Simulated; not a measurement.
Start of a relaxation of bcc Mo (0 0 1) on zinc-blende InSb (0 0 1) (film strained to the substrate, started from cuts of the bulks and a machine-learned relaxation; slabs In4Sb4 and Mo12, which can lie off the formulas), prepared with a machine-learned potential:

```
CELL_PARAMETERS angstrom
      4.69343     0.00000    -0.07280
      0.00000     4.69343    -0.06457
      0.36985     0.41219    22.00018
ATOMIC_POSITIONS crystal
  In 0.96053 0.93286 0.25133
  In 0.45138 0.58502 0.10306
  In 0.01765 0.08555 0.55219
  In 0.51310 0.44374 0.40438
  Sb 0.95834 0.43235 0.17400
  Sb 0.53090 0.07867 0.02503
  Sb 0.00698 0.58943 0.47973
  Sb 0.45988 0.95214 0.32753
  Mo 0.00739 0.07693 0.68736
  Mo 0.50783 0.57647 0.68661
  Mo 0.00794 0.58157 0.62409
  Mo 0.51181 0.07950 0.62876
  Mo 0.01049 0.07723 0.82264
  Mo 0.51028 0.57681 0.82269
  Mo 0.00903 0.57736 0.75656
  Mo 0.50999 0.07758 0.75682
  Mo 0.02028 0.07795 0.95173
  Mo 0.51542 0.57809 0.95460
  Mo 0.01275 0.57768 0.89266
  Mo 0.51252 0.07755 0.89135
```

All values below come from PBE (plane waves to 420 eV, PAW). Spin–orbit coupling is left out; the runs are not spin-polarised. Its k-point mesh 7×7×1, Fermi–Dirac width 0.05 eV.

Held fixed: cell quantities a, b, gamma; free forces relaxed under 0.04 eV/Å.

Q: What does it relax into, and how much energy is released?

A: The energy falls by 3.522 eV, and the end has space group P1. The thin InSb slab does not stay zinc-blende: neighbouring In and Sb planes merge into mixed layers, and the cell shortens along c. The energy released thus includes this collapse and is not that of a small settling of the interface.

```
CELL_PARAMETERS angstrom
      4.68336    -0.00362    -0.31568
     -0.00044     4.69327    -0.07524
     -0.80981     0.32662    19.41765
ATOMIC_POSITIONS crystal
  In 0.45059 0.05150 0.21899
  In 0.09136 0.55090 0.07549
  In 0.81113 0.05289 0.50377
  In 0.45495 0.55099 0.36041
  Sb 0.06458 0.55145 0.22297
  Sb 0.58966 0.05127 0.07016
  Sb 0.31347 0.55250 0.50917
  Sb 0.84133 0.05093 0.35638
  Mo 0.89136 0.05210 0.66879
  Mo 0.39264 0.55211 0.66891
  Mo 0.85952 0.55236 0.59783
  Mo 0.36139 0.05230 0.59769
  Mo 0.97020 0.05178 0.82709
  Mo 0.47033 0.55176 0.82699
  Mo 0.93290 0.55189 0.75222
  Mo 0.43271 0.05194 0.75230
  Mo 0.04332 0.05126 0.98147
  Mo 0.54125 0.55142 0.98160
  Mo 0.01165 0.55157 0.91052
  Mo 0.51013 0.05157 0.91038
```
